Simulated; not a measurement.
## CsSnBr3: response to strain

Consider CsSnBr$_{3}$ in the cubic perovskite structure (space group Pm-3m, No. 221; a = 5.7645 Å). Axes: x, y, z lie along the cube axes.

Strains are applied to the cell and any free atomic positions relax; under biaxial strain the out-of-plane vector relaxes too.

Levels (PAW): PBEsol (420 eV, no spin-orbit coupling); HSE06 (420 eV, no SOC).

Band gaps by level, all at the geometries relaxed with PBEsol:

| case | PBEsol | HSE06 |
|---|---|---|
| base | 0.22 eV | 0.70 eV |
| biaxial strain +1.50 %, plane normal [001], relaxed out of plane | 0.31 eV | … |
| isotropic strain −0.82 % | 0.07 eV | … |

### Question
Some entries are withheld; estimate them.

### Answer

- biaxial strain +1.50 %, plane normal [001], relaxed out of plane, HSE06: 0.81 eV
- isotropic strain −0.82 %, HSE06: 0.53 eV

Single points use the geometry relaxed with PBEsol. The hybrid gap comes from the SCF mesh plus the semilocal run's edge points and a few special points and is an upper bound. Stability against distortions was not tested. Many cubic perovskites are stable only at high temperature; tilts and polar distortions were not tested. The zero or small gap of CsSnBr3 can change with the level of theory.
